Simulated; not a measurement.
Functionals compared on O on the 1x1 (100) surface of rock-salt LiF (cut with top plane F + Li), one in a 2x2 cell, started at the site 'top F', in the program (plane waves, PAW). The structure was relaxed with PBE; the other rows are single points on it, each with its references at the same level. Cutoff 420 eV (500 eV for r2SCAN). The points keep PBE's geometry, so the relaxation of a polaron and the settling of charge on one site are left out. HSE06 used the coarser mesh 3x3x1.

Host crystal: rock-salt LiF, with a band gap (PBE, scalar-relativistic without spin-orbit coupling).

Model: 33-atom slab, 6.1 Å thick at the start under the adsorbate (thin: gaps and levels are the slab's own), 4x4x1 mesh, Fermi-Dirac 0.01 eV, dipole correction, 16 atoms held, the rest relaxed; held to the start's symmetry, so lower structures may exist; spin-polarised, no spin-orbit, no U, no dispersion correction. The starting moment vanished, so every row describes O without a net spin; a free O atom is a triplet, and a triplet state of the adsorbate, not tried here, may lie lower. It is one chosen start, not shown to be the lowest state of the adsorbate. These notes are the PBE run's. r2SCAN: The program's check for a lower electronic state was not made. HSE06: The program's check for a lower electronic state was not made. Adsorption energies are against ½ O2(g). A negative adsorption energy means that the adsorbate is more stable on the surface than in its reference.

A dash marks a value that is undefined for that row or was read on another mesh.

| functional | adsorption energy (eV) | gap of the slab on its k-mesh (eV) | highest filled level below the top vacuum level (eV) | magnetic moment of the cell (μB) |
|---|---|---|---|---|
| PBE | 3.11 | 2.84 | 6.70 | 0.00 |
| RPBE | 3.15 | 2.91 | 6.58 | 0.00 |
| r2SCAN | ___ | ___ | ___ | 0.00 |
| HSE06 | 3.26 | – | – | 0.00 |

Q: What belongs in the gaps?

A: 
- r2SCAN, adsorption energy (eV): 3.19
- r2SCAN, gap of the slab on its k-mesh (eV): 3.66
- r2SCAN, highest filled level below the top vacuum level (eV): 7.10

The program is a code for electronic structure.
